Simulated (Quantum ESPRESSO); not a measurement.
A user runs Quantum ESPRESSO on Ag3P2O8 (R3, 13 atoms in the cell) and asks whether the run is sound. The aim is a self-consistent single point with DFT, LDA (PZ), plane waves, PSlibrary ultrasoft (LDA) pseudopotentials.

Cell that was meant: a = 5.7717 Å, b = 5.7717 Å, c = 5.7717 Å, α = 83.24°, β = 83.24°, γ = 83.24°.

Part of the input:

```fortran
   occupations = 'smearing'
   smearing = 'cold'
   degauss = 0.0036749
   tot_charge = 1
/
&electrons
   conv_thr = 1.0d-10
```

Output, abridged:

```
     file Ag.pz-n-rrkjus_psl.1.0.0.UPF: wavefunction(s)  5S renormalized
     Message from routine setup:
   [... lines left out ...]
        k(    1) = (   0.0000000   0.0000000   0.0000000), wk =   0.0092593
        k(    2) = (   0.0000000  -0.1448817   0.0865681), wk =   0.0555556
        k(    3) = (   0.0000000  -0.2897634   0.1731362), wk =   0.0555556
   [... 37 lines left out ...]

     Dense  grid:   162211 G-vectors     FFT dimensions: (  72,  72,  72)

     Smooth grid:    70149 G-vectors     FFT dimensions: (  54,  54,  54)

     Initial potential from superposition of free atoms

     starting charge      90.9989, renormalised to      90.0000
     Self-consistent Calculation

     iteration #  1     ecut=    55.00 Ry     beta= 0.70

     total energy              =    -537.64099039 Ry
     estimated scf accuracy    <       4.20600714 Ry

     iteration #  2     ecut=    55.00 Ry     beta= 0.70

     total energy              =    -538.40363527 Ry
     estimated scf accuracy    <      11.08682649 Ry

     iteration #  3     ecut=    55.00 Ry     beta= 0.70

     total energy              =    -539.75082273 Ry
     estimated scf accuracy    <       1.82008382 Ry

   [... 18 blocks of this kind left out ...]

     iteration # 22     ecut=    55.00 Ry     beta= 0.70

     total energy              =    -540.25504517 Ry
     estimated scf accuracy    <          1.7E-10 Ry

     iteration # 23     ecut=    55.00 Ry     beta= 0.70
     End of self-consistent calculation

     the Fermi energy is     3.5869 ev

!    total energy              =    -540.25504517 Ry
     estimated scf accuracy    <          8.7E-11 Ry
     smearing contrib. (-TS)   =       0.00004697 Ry
     internal energy E=F+TS    =    -540.25509214 Ry

     convergence has been achieved in  23 iterations

     Forces acting on atoms (cartesian axes, Ry/au):

     atom    1 type  1   force =     0.00254928    0.00962133   -0.00929353
     atom    2 type  1   force =    -0.00960696   -0.00260292   -0.00929353
     atom    3 type  1   force =     0.00705768   -0.00701841   -0.00929353
     atom    4 type  2   force =     0.00000000    0.00000000    0.01708850
   [... lines left out ...]

     Total force =     0.101211     Total SCF correction =     0.000027

          total   stress  (Ry/bohr**3)                   (kbar)     P=     -138.26
  -0.00089887   0.00000000   0.00000000         -132.23        0.00        0.00
  -0.00000000  -0.00089887   0.00000000           -0.00     -132.23        0.00
   0.00000000   0.00000000  -0.00102184            0.00        0.00     -150.32

   JOB DONE.
```

Is anything amiss in this input, and did it matter?

The run is not sound. The fault is an unintended net charge. A charged periodic cell changes the electron count and is neutralised by a uniform background, so energy, forces and pressure belong to another system. To fix it, remove the charge. The run converged in 23 iterations without an error; against the sound input the pressure goes from -2.74 to -13.83 GPa and the largest force goes from 0.583 to 0.961 eV/Å. The full log also holds: “c_bands:  2 eigenvalues not converged”.

An input that runs soundly differs in these lines (not the only fix; some lines may just follow from the change or write a value another way):
```diff
-   tot_charge = 1
```

With that input, the run converged in 23 iterations: free energy E − TS -7346.7252 eV; Fermi level (on the code's own zero) 4.07 eV; pressure -2.74 GPa; largest force (vector length) 0.583 eV/Å (DFT, LDA (PZ), plane waves, PSlibrary ultrasoft (LDA) pseudopotentials).

On the sound input: the starting cell comes from a database of computed structures (which also holds hypothetical and non-ambient phases and stackings), without a prior relaxation at this level. The neutral cell has an odd number of electrons (91), and both runs are without spin polarisation, so a magnetic ground state was not tried; set `nspin = 2` with starting moments to check for one.
